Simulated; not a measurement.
The parent structure is BaHfO₃ in the cubic perovskite structure (space group Pm-3m, No. 221; a = 4.1575 Å).

Now apply this change: a hydrostatic pressure of 10 GPa.

Levels (PAW): PBEsol (420 eV, spin-orbit coupling left out); PBEsol+SOC (420 eV, with spin-orbit coupling).

The geometry is relaxed with PBEsol.

```
Property                                   Result
----------------------------  -------------------
PBEsol valence-band top at Γ  0.00, 0.00, 0.00 eV
PBEsol band gap                           3.66 eV
```

With PBEsol+SOC at the same geometry, the hole mass (degenerate bands, along [100]) comes out as 0.32, 2.0 mₑ (at Γ); the valence-band top at Γ (three highest Kramers pairs, from the VBM) changes from 0.00, 0.00, 0.00 eV to 0.00, 0.00, -0.26 eV; the band gap falls by 0.179 eV to 3.49 eV. The threefold valence maximum splits by Δso ≈ 0.26 eV.

Single points use the geometry relaxed with PBEsol. Differences between runs with and without spin-orbit coupling are approximate. Spin-orbit coupling, missing from the scalar runs, can matter with Hf. Load acts through the strain it causes; cell and atoms are relaxed under it. Masses are band curvatures over ±0.01 Å⁻¹ around the edge. Stability against distortions was not tested. No other phases were tried under pressure. The base started in P4mm and relaxed to Pm-3m at this level.
